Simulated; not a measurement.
Take TiN in the rock salt structure (space group Fm-3m, No. 225; relaxed with 0.1 eV smearing) as the base.

```
CELL_PARAMETERS angstrom
      0.00000     2.12370     2.12370
      2.12370     0.00000     2.12370
      2.12370     2.12370     0.00000
ATOMIC_POSITIONS crystal
  N  0.00000 0.00000 0.00000
  Ti 0.50000 0.50000 0.50000
```

Cartesian axes are those of the cell as printed.

Level of theory: PBE (PAW; 420 eV plane waves; no spin-orbit coupling), earlier PAW set.

Strains are applied to the cell and any free atomic positions relax.

One change was made to it. Results:

The shortest interatomic distance shrinks by 0.0344 Å (2.124 Å → 2.089 Å); the pressure (mean of the normal stresses, compression positive) goes from zero to -4.2 GPa; the energy grows by 13 meV/atom.

Task: Which of these changes matches the shifts?
(A) strain tensor (xx, yy, zz, yz, xz, xy) = (−1.62, +1.87, +1.63, +0.05, −0.31, +0.26) %
(B) uniaxial strain ε_xx = +3.85 %
(C) uniaxial strain ε_yy = +3.85 %
(D) strain tensor (xx, yy, zz, yz, xz, xy) = (+0.31, −0.33, +0.40, −0.90, +0.17, −0.27) %

Result: A, strain tensor (xx, yy, zz, yz, xz, xy) = (−1.62, +1.87, +1.63, +0.05, −0.31, +0.26) %. For comparison, the energy relative to the base in the other runs: strain tensor (xx, yy, zz, yz, xz, xy) = (+0.31, −0.33, +0.40, −0.90, +0.17, −0.27) % gives +2.3 meV/atom; uniaxial strain ε_yy = +3.85 % gives +22 meV/atom; uniaxial strain ε_xx = +3.85 % gives +22 meV/atom.

Stability against distortions was not tested. All final runs are without spin polarisation. An odd electron count without spin: TiN.
